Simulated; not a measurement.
Base system: MgS in the rock salt structure (space group Fm-3m, No. 225).

```
CELL_PARAMETERS angstrom
      0.00000     2.61484     2.61484
      2.61484     0.00000     2.61484
      2.61484     2.61484     0.00000
ATOMIC_POSITIONS crystal
  Mg 0.00000 0.00000 0.00000
  S  0.50000 0.50000 0.50000
```

Cartesian axes are those of the cell as printed.

Calculations: PBE (plane waves to 420 eV, PAW, no SOC).

Strains are applied to the cell and any free atomic positions relax; under biaxial strain the out-of-plane vector relaxes too.

One change was made to it. Results:

| quantity | base | after |
|---|---|---|
| pressure (mean of the normal stresses, compression positive) | 0.00 GPa | -2.10 GPa |
| band gap | 2.76 eV | 2.50 eV |

Q: Name the change that was made.
(A) biaxial strain +1.67 %, plane normal [111], relaxed out of plane
(B) biaxial strain +2.08 %, plane normal [111], relaxed out of plane
(C) biaxial strain −0.42 %, plane normal [111], relaxed out of plane

A: B, biaxial strain +2.08 %, plane normal [111], relaxed out of plane. For comparison, the band gap in the other runs: biaxial strain −0.42 %, plane normal [111], relaxed out of plane gives 2.75 eV; biaxial strain +1.67 %, plane normal [111], relaxed out of plane gives 2.55 eV.

Semilocal Kohn–Sham gaps tend to fall short of experiment. No phonon test of stability was made.

The program is a first-principles code.
